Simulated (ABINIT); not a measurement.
**Worked example: self-consistent single point of Pt (Fm-3m, 1 atom in the cell) in ABINIT**

Computed with PBEsol, norm-conserving pseudopotentials (PseudoDojo nc-sr-04 PBEsol standard) (plane waves; ABINIT 10.0.3).

Input as run:

```
# Pt, PseudoDojo nc-sr-04 PBEsol standard
pp_dirpath "./"
pseudos "Pt.upf"
acell 5.2223394159 5.2223394159 5.2223394159
rprim
         0.0000000000    0.7071067812    0.7071067812
         0.7071067812    0.0000000000    0.7071067812
         0.7071067812    0.7071067812    0.0000000000
natom 1
ntypat 1
znucl 78
typat 1
xcart
         0.0000000000    0.0000000000    0.0000000000
      Angstrom
ecut 42
occopt 7
tsmear 0.1 eV
nband 14
kptopt 1
ngkpt 8 8 8
nshiftk 1
shiftk 0 0 0
nstep 100
tolvrs 1.0e-12
prtwf 0
prtden 0
enunit 2
```

Output, abridged:

```
 Symmetries : space group Fm -3 m (#225); Bravais cF (face-center cubic)

 -outvars: echo values of preprocessed input variables --------
            acell      5.2223394159E+00  5.2223394159E+00  5.2223394159E+00 Bohr
             ecut      4.20000000E+01 Hartree
           enunit           2
              ixc     -116133
         kptrlatt        8    0    0      0    8    0      0    0    8
          kptrlen      4.17787153E+01
            natom           1
            nband          14
            ngfft          32      32      32
             nkpt          29
            nstep         100
             nsym          48
           ntypat           1
           occopt           7
            rprim      0.0000000000E+00  7.0710678120E-01  7.0710678120E-01
                       7.0710678120E-01  0.0000000000E+00  7.0710678120E-01
                       7.0710678120E-01  7.0710678120E-01  0.0000000000E+00
          spgroup         225
           tolvrs      1.00000000E-12
           tsmear      3.67493254E-03 Hartree
            typat      1
            znucl       78.00000

== DATASET  1 ==================================================================

 Real(R)+Recip(G) space primitive vectors, cartesian coordinates (Bohr,Bohr^-1):
 R(1)=  0.0000000  3.6927516  3.6927516  G(1)= -0.1354004  0.1354004  0.1354004
 R(2)=  3.6927516  0.0000000  3.6927516  G(2)=  0.1354004 -0.1354004  0.1354004
 R(3)=  3.6927516  3.6927516  0.0000000  G(3)=  0.1354004  0.1354004 -0.1354004
 Unit cell volume ucvol=  1.0071178E+02 bohr^3
 Angles (23,13,12)=  6.00000000E+01  6.00000000E+01  6.00000000E+01 degrees

 getcut: wavevector=  0.0000  0.0000  0.0000  ngfft=  32  32  32
         ecut(hartree)=     42.000   => boxcut(ratio)=   2.10037

12 -116133 3 -1 1358                          pspcod,pspxc,lmax,lloc,mmax
     nproj     2     2     2     2

   4.77723479E+02                                ecore*ucvol(ha*bohr**3)

_setup2: Arith. and geom. avg. npw (full set) are    1309.506    1309.485

--- !BeginCycle
solver: {iscf: 7, nstep: 100, nline: 4, wfoptalg: 0, }
tolerances: {tolvrs: 1.00E-12, }
...

     iter   Etot(hartree)      deltaE(h)  residm     vres2
 ETOT  1  -130.50729406293    -1.305E+02 2.007E-01 9.188E+01
 ETOT  2  -130.54605306397    -3.876E-02 5.101E-03 4.825E+01
 ETOT  3  -130.55639288988    -1.034E-02 1.934E-03 5.047E-02
 ETOT  4  -130.55640302172    -1.013E-05 1.537E-03 4.593E-04
 ETOT  5  -130.55640309400    -7.229E-08 7.560E-04 3.254E-06
 ETOT  6  -130.55640309468    -6.841E-10 4.075E-04 1.175E-09
 ETOT  7  -130.55640309468     5.571E-12 4.653E-04 4.267E-12
 ETOT  8  -130.55640309468    -1.023E-12 2.583E-04 1.531E-14

 At SCF step    8       vres2   =  1.53E-14 < tolvrs=  1.00E-12 =>converged.

 Cartesian components of stress tensor (hartree/bohr^3)
  sigma(1 1)= -3.51444649E-05  sigma(3 2)=  0.00000000E+00
  sigma(2 2)= -3.51444649E-05  sigma(3 1)=  0.00000000E+00
  sigma(3 3)= -3.51444649E-05  sigma(2 1)=  0.00000000E+00

 ----iterations are completed or convergence reached----

 reduced coordinates (array xred) for    1 atoms
       0.000000000000      0.000000000000      0.000000000000
 cartesian forces (eV/Angstrom) at end:
    1     -0.00000000000000    -0.00000000000000    -0.00000000000000
 frms,max,avg= 0.0000000E+00 0.0000000E+00   0.000E+00  0.000E+00  0.000E+00 e/A
 length scales=  5.222339415900  5.222339415900  5.222339415900 bohr
              =  2.763542994415  2.763542994415  2.763542994415 angstroms
 Fermi (or HOMO) energy (hartree) =   0.60621   Average Vxc (hartree)=  -0.54516
 Eigenvalues (hartree) for nkpt=  29  k points:
 kpt#   1, nband= 14, wtk=  0.00195, kpt=  0.0000  0.0000  0.0000 (reduced coord)
  -3.02168   -1.32603   -1.32603   -1.32603    0.22536    0.46513    0.46513    0.46513
   0.54658    0.54658    1.14281    1.32622    1.32622    1.32622
      occupation numbers for kpt#   1
   2.00000    2.00000    2.00000    2.00000    2.00000    2.00000    2.00000    2.00000
   2.00000    2.00000    0.00000    0.00000    0.00000    0.00000
 prteigrs : prtvol=0 or 1, do not print more k-points.

 Fermi (or HOMO) energy (eV) =  16.49593   Average Vxc (eV)= -14.83457
 Eigenvalues (   eV  ) for nkpt=  29  k points:
 kpt#   1, nband= 14, wtk=  0.00195, kpt=  0.0000  0.0000  0.0000 (reduced coord)
 -82.22408  -36.08324  -36.08324  -36.08324    6.13236   12.65682   12.65682   12.65682
  14.87309   14.87309   31.09733   36.08841   36.08841   36.08841
 prteigrs : prtvol=0 or 1, do not print more k-points.

--- !EnergyTerms
comment             : Components of total free energy in Hartree
kinetic             :  3.72749651257223E+01
hartree             :  1.87939977389451E+01
xc                  : -2.36495373448350E+01
Ewald energy        : -1.00568320523851E+02
psp_core            :  4.74347155488938E+00
local_psp           : -7.50777647003476E+01
non_local_psp       :  7.92710380540931E+00
internal            : -1.30556084344067E+02
'-kT*entropy'       : -3.18750612657526E-04
total_energy        : -1.30556403094680E+02
total_energy_eV     : -3.55262039999022E+03
band_energy         : -9.33242735520065E+00
...

-Cartesian components of stress tensor (GPa)         [Pressure=  1.0340E+00 GPa]
- sigma(1 1)= -1.03398568E+00  sigma(3 2)=  0.00000000E+00
- sigma(2 2)= -1.03398568E+00  sigma(3 1)=  0.00000000E+00
- sigma(3 3)= -1.03398568E+00  sigma(2 1)=  0.00000000E+00

 Calculation completed.
```

The run converged in 8 iterations.

The starting cell has typed, rounded lattice constants, without a prior relaxation at this level. Its lattice was rescaled by up to half a per cent. Spin polarisation is off.
